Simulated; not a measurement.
We look at the energy of the reaction as written. Reaction: cell B + 3/2 O2 (gas) → cell A + 3/2 H2 (gas). The sign is products less reactants.

Cell A: a slab of Al2O3 (corundum, R-3c) cut along (0001), 88 atoms, hexagonal cell of 9.62 Å (80.1 Å²), symmetry P1 within 0.02 Å, 8.0 Å thick under 17 Å of vacuum, in-plane vectors held at the crystal's; planes from bottom to top: Al4O12 | Al8 | O12 | Al4 × 2 | O12 | Al8 | H4O12 | H4O4, its two faces unlike (dipole correction applied); added, foreign or displaced atoms, above the top plane and within the planes: four times Al bound to 3 O at 1.70 Å; eight times H bound to 1 O at 0.97 Å; four times O bound to 1 O at 1.34 Å; spin state with PBE: moments up on 6 and down on 2 atoms, net moment 2.0 μB a cell, k-point mesh 3×3×1.
```yaml
crystal:
  lattice:
    - [9.61749, 0.00000, 0.00000]
    - [-4.80874, 8.32899, 0.00000]
    - [0.00000, 0.00000, 24.78032]
  atoms:
    - { symbol: Al, position: [0.16169, 0.31847, 0.58545] }
    - { symbol: Al, position: [0.16317, 0.32975, 0.35329] }
    - { symbol: Al, position: [0.99681, 0.99644, 0.39321] }
    - { symbol: Al, position: [0.16329, 0.33020, 0.48050] }
    - { symbol: Al, position: [0.99571, 0.99512, 0.49988] }
    - { symbol: Al, position: [0.32993, 0.16284, 0.40410] }
    - { symbol: Al, position: [0.33466, 0.16645, 0.57225] }
    - { symbol: O, position: [0.48742, 0.16249, 0.62077] }
    - { symbol: O, position: [0.32049, 0.31033, 0.62102] }
    - { symbol: O, position: [0.17540, 0.99630, 0.62120] }
    - { symbol: O, position: [0.16828, 0.15557, 0.35769] }
    - { symbol: O, position: [0.33767, 0.00878, 0.35770] }
    - { symbol: O, position: [0.48387, 0.32465, 0.35768] }
    - { symbol: O, position: [0.01081, 0.32899, 0.53402] }
    - { symbol: O, position: [0.15174, 0.99538, 0.44485] }
    - { symbol: O, position: [0.16293, 0.17178, 0.53441] }
    - { symbol: O, position: [0.99729, 0.15193, 0.44522] }
    - { symbol: O, position: [0.31627, 0.48333, 0.53475] }
    - { symbol: O, position: [0.34077, 0.34097, 0.44542] }
    - { symbol: Al, position: [0.16180, 0.81854, 0.58544] }
    - { symbol: Al, position: [0.16318, 0.82975, 0.35328] }
    - { symbol: Al, position: [0.99680, 0.49644, 0.39320] }
    - { symbol: Al, position: [0.16323, 0.83015, 0.48049] }
    - { symbol: Al, position: [0.99570, 0.49512, 0.49987] }
    - { symbol: Al, position: [0.32992, 0.66284, 0.40410] }
    - { symbol: Al, position: [0.33464, 0.66638, 0.57225] }
    - { symbol: O, position: [0.48741, 0.66247, 0.62077] }
    - { symbol: O, position: [0.32048, 0.81027, 0.62103] }
    - { symbol: O, position: [0.17538, 0.49630, 0.62121] }
    - { symbol: O, position: [0.16828, 0.65556, 0.35769] }
    - { symbol: O, position: [0.33767, 0.50877, 0.35769] }
    - { symbol: O, position: [0.48384, 0.82465, 0.35769] }
    - { symbol: O, position: [0.01080, 0.82898, 0.53400] }
    - { symbol: O, position: [0.15174, 0.49538, 0.44484] }
    - { symbol: O, position: [0.16291, 0.67177, 0.53440] }
    - { symbol: O, position: [0.99726, 0.65190, 0.44521] }
    - { symbol: O, position: [0.31627, 0.98334, 0.53477] }
    - { symbol: O, position: [0.34076, 0.84099, 0.44543] }
    - { symbol: Al, position: [0.66174, 0.31850, 0.58543] }
    - { symbol: Al, position: [0.66318, 0.32976, 0.35326] }
    - { symbol: Al, position: [0.49682, 0.99646, 0.39320] }
    - { symbol: Al, position: [0.66328, 0.33017, 0.48048] }
    - { symbol: Al, position: [0.49564, 0.99509, 0.49986] }
    - { symbol: Al, position: [0.82993, 0.16281, 0.40409] }
    - { symbol: Al, position: [0.83460, 0.16638, 0.57223] }
    - { symbol: O, position: [0.98738, 0.16246, 0.62075] }
    - { symbol: O, position: [0.82040, 0.31025, 0.62102] }
    - { symbol: O, position: [0.67525, 0.99623, 0.62122] }
    - { symbol: O, position: [0.66829, 0.15558, 0.35768] }
    - { symbol: O, position: [0.83767, 0.00878, 0.35770] }
    - { symbol: O, position: [0.98385, 0.32464, 0.35768] }
    - { symbol: O, position: [0.51079, 0.32898, 0.53402] }
    - { symbol: O, position: [0.65174, 0.99537, 0.44484] }
    - { symbol: O, position: [0.66288, 0.17169, 0.53441] }
    - { symbol: O, position: [0.49727, 0.15190, 0.44522] }
    - { symbol: O, position: [0.81620, 0.48330, 0.53475] }
    - { symbol: O, position: [0.84078, 0.34098, 0.44543] }
    - { symbol: Al, position: [0.66173, 0.81852, 0.58543] }
    - { symbol: Al, position: [0.66317, 0.82977, 0.35330] }
    - { symbol: Al, position: [0.49682, 0.49646, 0.39319] }
    - { symbol: Al, position: [0.66327, 0.83016, 0.48049] }
    - { symbol: Al, position: [0.49570, 0.49511, 0.49986] }
    - { symbol: Al, position: [0.82992, 0.66283, 0.40409] }
    - { symbol: Al, position: [0.83463, 0.66640, 0.57225] }
    - { symbol: O, position: [0.98746, 0.66253, 0.62074] }
    - { symbol: O, position: [0.82037, 0.81023, 0.62101] }
    - { symbol: O, position: [0.67531, 0.49624, 0.62123] }
    - { symbol: O, position: [0.66829, 0.65559, 0.35768] }
    - { symbol: O, position: [0.83766, 0.50877, 0.35769] }
    - { symbol: O, position: [0.98387, 0.82465, 0.35768] }
    - { symbol: O, position: [0.51078, 0.82898, 0.53402] }
    - { symbol: O, position: [0.65173, 0.49538, 0.44485] }
    - { symbol: O, position: [0.66289, 0.67171, 0.53441] }
    - { symbol: O, position: [0.49729, 0.65191, 0.44521] }
    - { symbol: O, position: [0.81620, 0.98329, 0.53474] }
    - { symbol: O, position: [0.84076, 0.84097, 0.44541] }
    - { symbol: H, position: [0.47171, 0.19018, 0.65717] }
    - { symbol: H, position: [0.41309, 0.41619, 0.62764] }
    - { symbol: H, position: [0.47167, 0.69007, 0.65718] }
    - { symbol: H, position: [0.41309, 0.91610, 0.62767] }
    - { symbol: H, position: [0.97127, 0.18963, 0.65717] }
    - { symbol: H, position: [0.91309, 0.41599, 0.62768] }
    - { symbol: H, position: [0.97150, 0.68980, 0.65717] }
    - { symbol: H, position: [0.91299, 0.91595, 0.62776] }
    - { symbol: O, position: [0.17570, 0.99912, 0.67527] }
    - { symbol: O, position: [0.17629, 0.49930, 0.67529] }
    - { symbol: O, position: [0.67672, 0.99918, 0.67531] }
    - { symbol: O, position: [0.67641, 0.49921, 0.67530] }
```

Cell B: a slab of Al2O3 (corundum, R-3c) cut along (0001), 88 atoms, hexagonal cell of 9.62 Å (80.1 Å²), symmetry P1 within 0.02 Å, 8.0 Å thick under 17 Å of vacuum, in-plane vectors held at the crystal's; planes from bottom to top: Al4O12 | Al8 | O12 | Al4 × 2 | O12 | Al8 | H5O12 | H6O, its two faces unlike (dipole correction applied); added, foreign or displaced atoms, above the top plane and within the planes: four times Al bound to 3 O at 1.70 Å; four times H bound to 1 O at 0.98 Å; five times H bound to 1 O at 0.97 Å; two times H bound to 1 O at 0.96 Å; O bound to 1 O at 1.34 Å; spin state with PBE: parallel moments, net moment 1.0 μB a cell, k-point mesh 3×3×1.
```xyz
88
Lattice="9.6175 0.0000 0.0000 -4.8087 8.3290 0.0000 0.0000 0.0000 24.7803" Properties=species:S:1:pos:R:3 pbc="T T T"
Al    -0.0159     2.7769    14.5325
Al    -0.0025     2.7722     8.7707
Al    -0.0040    -0.0021     9.7515
Al    -0.0009     2.7716    11.9208
Al    -0.0088    -0.0076    12.3941
Al     2.4014     1.3861    10.0190
Al     2.4030     1.4397    14.1497
O      3.8437     1.4276    15.3864
O      1.5855     2.6437    15.3962
O      1.6919    -0.0072    15.4095
O      0.8834     1.3195     8.8702
O      3.2157     0.1003     8.8734
O      3.1058     2.7316     8.8657
O     -1.4934     2.7720    13.2557
O      1.4898    -0.0094    11.0426
O      0.7307     1.4763    13.2525
O     -0.7461     1.2983    11.0364
O      0.7531     4.0424    13.2546
O      1.6465     2.8680    11.0326
Al    -2.3647     6.8603    14.4783
Al    -2.4075     6.9384     8.7494
Al    -2.4070     4.1613     9.7483
Al    -2.4104     6.9375    11.8999
Al    -2.4085     4.1530    12.3880
Al    -0.0020     5.5491    10.0222
Al     0.0576     5.5452    14.2096
O      1.5143     5.6281    15.4176
O     -0.7848     6.8602    15.3756
O     -0.6411     4.2361    15.4466
O     -1.5222     5.4881     8.8734
O      0.8105     4.2669     8.8682
O      0.6972     6.8981     8.8735
O     -3.8802     6.9282    13.2716
O     -0.9104     4.1541    11.0393
O     -1.6491     5.6320    13.2528
O     -3.1509     5.4593    11.0408
O     -1.6893     8.2136    13.2669
O     -0.7571     7.0341    11.0458
Al     4.7685     2.7366    14.5355
Al     4.8060     2.7766     8.7627
Al     4.8055    -0.0007     9.7555
Al     4.8078     2.7751    11.9196
Al     4.8046    -0.0075    12.3998
Al     7.2100     1.3852    10.0214
Al     7.1933     1.3942    14.1916
O      8.7086     1.4339    15.4199
O      6.3415     2.6123    15.4701
O      6.4694     0.0562    15.3588
O      5.6892     1.3239     8.8738
O      8.0244     0.1019     8.8712
O      7.9142     2.7326     8.8703
O      3.3214     2.7881    13.2278
O      6.3024    -0.0084    11.0351
O      5.5427     1.4892    13.2392
O      4.0578     1.2918    11.0431
O      5.5530     4.0623    13.2610
O      6.4572     2.8718    11.0376
Al     2.4119     6.9302    14.5416
Al     2.3976     6.9398     8.7699
Al     2.4020     4.1616     9.7435
Al     2.4000     6.9433    11.9271
Al     2.4024     4.1738    12.3800
Al     4.8047     5.5501    10.0184
Al     4.7887     5.5454    14.1817
O      6.3770     5.5490    15.4567
O      4.0180     6.8015    15.4307
O      4.0654     4.2183    15.3565
O      3.2865     5.4892     8.8681
O      5.6223     4.2689     8.8670
O      5.5113     6.8980     8.8717
O      0.9245     6.9392    13.2414
O      3.9016     4.1547    11.0281
O      3.1525     5.6569    13.2313
O      1.6600     5.4607    11.0350
O      3.1451     8.2314    13.2540
O      4.0564     7.0362    11.0421
H      4.3267     0.5790    15.4568
H      1.5955     2.1787    16.2540
H      1.9844     4.7786    15.5287
H     -0.6914     6.5193    16.2758
H     -1.5839     4.4312    15.5643
H     -1.2359     1.7298    16.2822
H      6.6113     3.5423    15.5581
H      1.8185     8.5352    16.2986
H     -3.5777     5.9253    16.2890
H      4.3994     7.6978    15.4926
H      4.2065     4.3579    16.3005
O     -3.1927     8.4340    16.7377
```

Reference: an isolated H2 molecule (singlet) in a box of 11 × 11 × 13 Å.

Reference: an isolated O2 molecule (triplet) in a box of 11 × 11 × 13 Å.

All numbers come from an electronic-structure code, plane waves with PAW, the program's default PAW set, cutoff 420 eV, 500 eV for r2SCAN. The structures are at rest with PBE, within the held lattices; other levels are single points on them. HSE06 runs on coarser k-point meshes, mended by the PBE difference between the two meshes. Neutral cells; Fermi-Dirac smearing of at most 0.05 eV in the solids, energies taken to zero width. The lattices are those relaxed with PBE, so at other levels the solids can be strained, which adds to the spread. Larger cells are relaxed from a start prepared with the learned potential CHGNet, on a coarser mesh till forces fall under 0.03 eV/Å, which some starts already meet. A dispersion term (D3(BJ), or D4 for r2SCAN) was computed beside these levels and is taken off wherever the name lacks it. The PAW files were made for PBE and serve at the other functionals too. Space groups of crystals are read within 0.01 Å. Static lattices, no vibrational contributions. Cells are local rest points, mostly with their start's symmetry. Spin states are those reached from the starting moments, not proven ground states. No correction for cell size.

Question: Estimate the value that PBE returns for this input.

Answer: 8.33 eV, for cell B + 3/2 O2 (gas) → cell A + 3/2 H2 (gas).

Question: List the value at the remaining levels and say how far they part.

Answer: 
```json
[
 {"Functional": "r2SCAN", "value (eV)": "8.41", "less PBE": "0.08"},
 {"Functional": "HSE06", "value (eV)": "8.62", "less PBE": "0.29"}
]
```

The levels shown span 0.29 eV, from PBE (8.33) to HSE06 (8.62).
